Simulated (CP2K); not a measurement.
## Worked example: self-consistent single point of SiSe2 (Ibam, 6 atoms in the cell) in CP2K

Level of theory: PBE, GPW, DZVP-MOLOPT-SR-GTH basis, GTH-PBE potentials (GTH_POTENTIALS) (CP2K 2026.2).

Input:

```
&GLOBAL
  PROJECT calc
  RUN_TYPE ENERGY_FORCE
  PRINT_LEVEL LOW
&END GLOBAL
&FORCE_EVAL
  METHOD Quickstep
  STRESS_TENSOR ANALYTICAL
  &DFT
    BASIS_SET_FILE_NAME BASIS_MOLOPT
    POTENTIAL_FILE_NAME GTH_POTENTIALS
    &QS
      METHOD GPW
      EPS_DEFAULT 1E-10
    &END QS
    &MGRID
      CUTOFF 400
      REL_CUTOFF 50
      NGRIDS 5
    &END MGRID
    &SCF
      SCF_GUESS ATOMIC
      EPS_SCF 1E-7
      MAX_SCF 100
      ADDED_MOS 6
      &DIAGONALIZATION
        ALGORITHM STANDARD
      &END DIAGONALIZATION
      &MIXING
        METHOD BROYDEN_MIXING
        ALPHA 0.2
        NBUFFER 10
        BETA 1
      &END MIXING
    &END SCF
    &KPOINTS
      SCHEME MONKHORST-PACK 3 3 3
    &END KPOINTS
    &XC
      &XC_FUNCTIONAL PBE
      &END XC_FUNCTIONAL
    &END XC
    &PRINT
      &MO
        EIGENVALUES T
        OCCUPATION_NUMBERS T
        NDIGITS 8
        FILENAME mo
        &EACH
          QS_SCF 0
        &END EACH
        ADD_LAST NUMERIC
      &END MO
      &MULLIKEN OFF
      &END MULLIKEN
    &END PRINT
  &END DFT
  &SUBSYS
    &CELL
      A 6.52079600 0.00000000 0.00000000
      B -3.85017500 5.26278700 0.00000000
      C 0.39581700 -3.50986100 5.48133100
      PERIODIC XYZ
    &END CELL
    &COORD
      Si       2.00296575     3.94709025     0.00000000
      Si       0.66765525     1.31569675     0.00000000
      Se      -0.19247906     3.40667584     0.34483053
      Se       3.25891706    -1.65374984     5.13650047
      Se       0.22017688    -0.11172973     1.73007250
      Se       2.84626112     1.86465573     3.75125850
    &END COORD
    &KIND Si
      BASIS_SET DZVP-MOLOPT-SR-GTH-q4
      POTENTIAL GTH-PBE-q4
    &END KIND
    &KIND Se
      BASIS_SET DZVP-MOLOPT-SR-GTH-q6
      POTENTIAL GTH-PBE-q6
    &END KIND
  &END SUBSYS
  &PRINT
    &FORCES ON
    &END FORCES
    &STRESS_TENSOR ON
    &END STRESS_TENSOR
  &END PRINT
&END FORCE_EVAL
```

Log, with long lists cut:

```
 GLOBAL| Method name                                                        CP2K
 GLOBAL| Project name                                                       calc
 GLOBAL| Run type                                                   ENERGY_FORCE

 TOTAL NUMBERS AND MAXIMUM NUMBERS

  Total number of            - Atomic kinds:                                   2
                             - Atoms:                                          6
                             - Shell sets:                                     6
                             - Shells:                                        30
                             - Primitive Cartesian functions:                 24
                             - Cartesian basis functions:                     84
                             - Spherical basis functions:                     78

  Maximum angular momentum of- Orbital basis functions:                        2
                             - Local part of the GTH pseudopotential:          0
                             - Non-local part of the GTH pseudopotential:      4

 SCF PARAMETERS         Density guess:                                    ATOMIC
                        max_scf:                                             100
                        max_diis:                                              4
                        eps_scf:                                        1.00E-07
                        eps_diis:                                       1.00E-01
                        eps_eigval:                                     1.00E-05
                        level_shift [a.u.]:                             0.000000
                        added MOs                                         6    0
                        Mixing method:                            BROYDEN_MIXING
                                                charge density mixing in g-space
                        No outer SCF

 Extrapolation method: initial_guess

 Number of electrons:                                                         32
 Number of occupied orbitals:                                                 16
 Number of molecular orbitals:                                                22

 Number of orbital functions:                                                 78
 Number of independent orbital functions:                                     78

 SCF WAVEFUNCTION OPTIMIZATION

  Step     Update method      Time    Convergence         Total energy    Change
     1 NoMix/Diag. 0.20E+00      -     1.08023563       -45.9101142431 -4.59E+01
     2 Broy./Diag. 0.20E+00      -     0.02904578       -45.4642700548  4.46E-01
     3 Broy./Diag. 0.20E+00      -     0.10322649       -45.5267988715 -6.25E-02
     4 Broy./Diag. 0.20E+00      -     0.00701434       -45.7213461873 -1.95E-01
     5 Broy./Diag. 0.20E+00      -     0.00510511       -45.6755545450  4.58E-02
     6 Broy./Diag. 0.20E+00      -     0.00082134       -45.6811673056 -5.61E-03
     7 Broy./Diag. 0.20E+00      -     0.00063761       -45.6831020233 -1.93E-03
   [... 5 lines left out ...]
    13 Broy./Diag. 0.20E+00      -     0.00000485       -45.6812654988  1.90E-04
    14 Broy./Diag. 0.20E+00      -     0.00000239       -45.6812873666 -2.19E-05
    15 Broy./Diag. 0.20E+00      -     0.00000024       -45.6812893560 -1.99E-06
    16 Broy./Diag. 0.20E+00      -     0.00000019       -45.6812934349 -4.08E-06
    17 Broy./Diag. 0.20E+00      -     0.00000003       -45.6812936799 -2.45E-07

  *** SCF run converged in    17 steps ***

  Electronic density on regular grids:        -32.0000000000        0.0000000000
  Core density on regular grids:               31.9999999942       -0.0000000058
  Total charge density on r-space grids:       -0.0000000058
  Total charge density g-space grids:          -0.0000000058

  Overlap energy of the core charge distribution:               0.00000000619101
  Self energy of the core charge distribution:               -100.16627900420059
  Core Hamiltonian energy:                                     22.28442555103895
  Hartree energy:                                              42.92582867185934
  Exchange-correlation energy:                                -10.72526890473997

  Total energy:                                               -45.68129367985125

 ENERGY| Total FORCE_EVAL ( QS ) energy [hartree]            -45.681291516635902

 FORCES| Atomic forces [hartree/bohr]
 FORCES|   Atom     x               y               z               |f|
 FORCES|      1 -5.07663690E-09  3.73824961E-08  1.41998050E-09   3.77523456E-08
 FORCES|      2  8.92379327E-10 -4.56904672E-08  6.45539991E-10   4.57037400E-08
 FORCES|      3 -5.05266835E-03  2.56404448E-03  1.83206304E-03   5.95484983E-03
 FORCES|      4  5.05266460E-03 -2.56404445E-03 -1.83206366E-03   5.95484683E-03
 FORCES|      5  1.46897880E-04 -7.45897625E-05  5.95252605E-03   5.95480554E-03
 FORCES|      6 -1.46889942E-04  7.45980469E-05 -5.95252749E-03   5.95480688E-03
 FORCES| Sum     2.32288321E-12 -2.21860638E-12  1.46265292E-12
 FORCES| Total atomic force                                       3.52949772E-12

 STRESS| Analytical stress tensor [bar]
 STRESS|                        x                   y                   z
 STRESS|      x        1.50269616654E+04   2.25036945719E+03   4.30965854641E+02
 STRESS|      y        2.25036945719E+03   1.83205135823E+04  -2.18545799697E+02
 STRESS|      z        4.30965854641E+02  -2.18545799697E+02   1.35423542612E+04
 STRESS| 1/3 Trace                                             1.56299431696E+04
```

The run converged in 17 iterations.

The starting cell comes from a database of computed structures (which also holds hypothetical and non-ambient phases and stackings), without a prior relaxation at this level. Its lattice was rescaled by a random factor within 2.5 % of one. Values carry the incompleteness of an atom-centred basis.
